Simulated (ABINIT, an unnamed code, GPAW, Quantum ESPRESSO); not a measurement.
## One structure in several programs: TiN₂ (I4/mcm, 6 atoms in the cell)

Self-consistent single point.

```xyz
6
Lattice="-2.1741 2.1741 2.6619 2.1741 -2.1741 2.6619 2.1741 2.1741 -2.6619" Properties=species:S:1:pos:R:3 pbc="T T T"
Ti     0.0000     0.0000     1.3310
Ti     0.0000     0.0000     3.9929
N      1.6848     0.4892     0.0000
N      0.4892     1.6848     2.6619
N      1.6848    -0.4892     2.6619
N      0.4892     2.6633     0.0000
```

All programs got the same cell, k-point mesh and kind of occupations (in the unnamed code's words: kpoints.mp_grid.grid = 9 9 9; scf.occupations.method = fermi_dirac; scf.occupations.width = 0.1 eV); potentials, basis and cutoffs are each program's usual ones.

| code | model | pressure (GPa) | largest force (eV/Å) | cutoff |
|---|---|---|---|---|
| ABINIT | PBEsol, PAW (JTH v2.0 PBE PAW, files made for PBE) | -9.31 | 0.107 | 60 Ry |
| GPAW | PBEsol, GPAW PAW datasets PBEsol (made by gpaw-setup) | – | 0.107 | 900 eV |
| Quantum ESPRESSO | PBEsol, PseudoDojo standard norm-conserving (PBESOL) pseudopotentials | -9.19 | 0.119 | 85 Ry |
| unnamed code | PBEsol, PAW files made with PBE | -10.31 | 0.093 | default |

A dash marks a value that a program does not give, or that is left out as unsure.

The spread over the programs that give each value: pressure within 1.12 GPa; largest force within 0.026 eV/Å.

The starting cell comes from a database of computed structures (which also holds hypothetical and non-ambient phases and stackings), without a prior relaxation at this level. On the unnamed code's run: Spin polarisation is off, so a magnetic state, if there is one, cannot be reached. In the base run, with a pressure of about -10 GPa the cell is away from its equilibrium volume at this level.

Task: Why do the programs differ, and what cannot be compared?

Result: Differences of this kind can come from the potentials, where these differ, and from what each basis and cutoff leave unconverged. The zero of total energies and Fermi levels follows the potentials and each program's conventions, so they are not compared here. The unnamed code's pressure is given at a fixed set of plane waves, as the other plane-wave codes print theirs; with its correction for the finite basis it is -9.82 GPa (the shift of 0.49 GPa shows how far the cutoff is from converged). The pressure of GPAW is left out: its cutoff lies under the one at which its stress was checked. In the pressure, the unnamed code (by 1.00) lies more than 1 GPa from the median of the plane-wave programs. The largest forces are compared by size only. Their directions differ: in Quantum ESPRESSO the forces push the two atoms of each N–N pair apart, in the other three programs they pull them together, so the force vectors differ by far more than the sizes do.

Left out of this page: FLEUR (not drawn, or without a comparable value); SIESTA (unsound by tests on forces, stress, charge or solver warnings).

The unnamed code is a program for electronic structure.

Keys are those of the unnamed code.
